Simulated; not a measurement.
```
Mg8S7Se
1.0
    0.00000     5.73211     5.73211
    5.73211     0.00000     5.73211
    5.73211     5.73211     0.00000
Mg S Se
8 7 1
Direct
  0.00026   0.00026   0.00026
  0.00026   0.00026   0.49922
  0.00026   0.49922   0.00026
  0.00958   0.49681   0.49681
  0.49922   0.00026   0.00026
  0.49681   0.00958   0.49681
  0.49681   0.49681   0.00958
  0.49681   0.49681   0.49681
  0.12500   0.12500   0.12500
  0.12472   0.12472   0.62528
  0.12472   0.62528   0.12472
  0.12472   0.62528   0.62528
  0.62528   0.12472   0.12472
  0.62528   0.12472   0.62528
  0.62528   0.62528   0.12472
  0.62500   0.62500   0.62500
```

The mixing enthalpy is taken against the end members in the zinc blende type (which need not be the stable form of MgS and MgSe), relaxed in the same cell and mesh.

Computed with PBE (plane waves to 420 eV, PAW). No spin–orbit coupling; PBE gaps are too small against experiment. Its k-point mesh 4×4×4, Fermi–Dirac width 0.01 eV.

Problem. Give the composition and order of this alloy cell, and its volume, bond lengths, mixing enthalpy and gap.

Solution. A 16-atom cell of Mg(S,Se) started in the zinc blende structure, site fractions S 0.875, Se 0.125, short-range order -0.14 among the nearest mixed sites (0 is random, a negative value favours unlike neighbours), space group F-43m at the end, an ordered arrangement that its symmetry holds.
- volume per atom: 23.54 Å³
- Mg–S bonds: 2.473 Å on average, from 2.464 to 2.482 (28)
- Mg–Se bonds: 2.545 Å on average, from 2.545 to 2.545 (4)
- mixing enthalpy per site of the mixed sublattice: 8 meV
- departure of the mean lattice parameter from Vegard's line: under 0.15 %, inside the noise of the relaxations
- PBE gap over the mesh and listed points off it: 3.13 eV
